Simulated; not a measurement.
BeSe under load (space group I-4m2), r2SCAN with spin-orbit coupling, rigid bands. Condition of this run: biaxial stress xx = yy = -1 GPa (compression positive) (the target of the relaxation). Band gap 2.92 eV, N_c = 6.77e18 cm⁻³ and N_v = 1.25e19 cm⁻³ at 300 K, conductivity masses along z (a = (0.00, 2.60, 2.57) Å; b = (2.60, 0.00, 2.57) Å; c = (2.60, 2.60, 0.00) Å) of 0.750 mₑ (electrons) and 0.580 mₑ (holes). Take k_BT = 0.02585 eV.

Q: Find the intrinsic carrier density and the intrinsic Fermi level.

A: n_i = √(N_c N_v) exp(−E_g/2k_BT) = 9.20e18 × exp(−56.48) = 2.7e-6 cm⁻³. The level lies (k_BT/2) ln(N_v/N_c) = 8 meV from mid-gap (positive towards the conduction band). Each 0.1 eV added to the gap lowers n_i by a factor of 6.9.

Q: What thermal injection velocity √(2k_BT/πm) limits a ballistic channel along the direction named?

A: 6.21e6 cm/s for electrons and 7.06e6 cm/s for holes, a ratio of √(m_h/m_e) = 0.879, for dilute carriers.

Q: A film of it is 3 nm thick, with its normal along the direction named. Estimate the confinement energies in an infinite well.

A: ħ²π²/(2m t²) = 0.376 eV·nm²/(m/mₑ × t²) gives 55.7 meV for electrons and 72.0 meV for holes, so the gap would widen to about 3.05 eV. Finite barriers and nonparabolic bands lower this, and with several valleys or bands the heaviest mass along the normal sets the lowest level, not this average.

Rigid bands with the computed gap; masses take one relaxation time for all states.
